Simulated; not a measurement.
An H-capped wurtzite ZnS nanowire along [0001], 12 atoms a period besides the caps, relaxed period 6.247 Å, atoms relaxed at each strain.

```tsv
strain	energy (meV a period)	axial force (nN)
-0.015	+7.3	-0.26
+0.015	+6.3	+0.21
```

All values below come from PBE (plane waves to 420 eV, PAW). Mesh 1×1×6. No spin polarisation. One-dimensional cell, images about 11 Å apart. An idealised model, cut from the bulk lattice. It keeps the symmetry and period of its start, so it need not be a minimum against all distortions. Buckling under compression is shut out by symmetry and the short period. Energies are free energies at a Fermi–Dirac width of 0.02 eV, from the unstrained cell.

Largest distance between nuclei across the axis 8.0 Å.

Q: Work out the axial stiffness dF/dε in two ways, and what it means for a modulus.

A: From the forces: (+0.21 − (-0.26))/0.030 = 15.7 nN. From the energies: (E₊ + E₋)/(ε² c) = 0.0136 eV/(0.015² × 6.247 Å) = 9.68 eV/Å = 15.5 nN. The two agree to within 2 %. A modulus needs an area, which is a convention at this size: a disc as wide as the nuclei (8.0 Å) gives 31 GPa, one 2.5 Å wider 18 GPa.
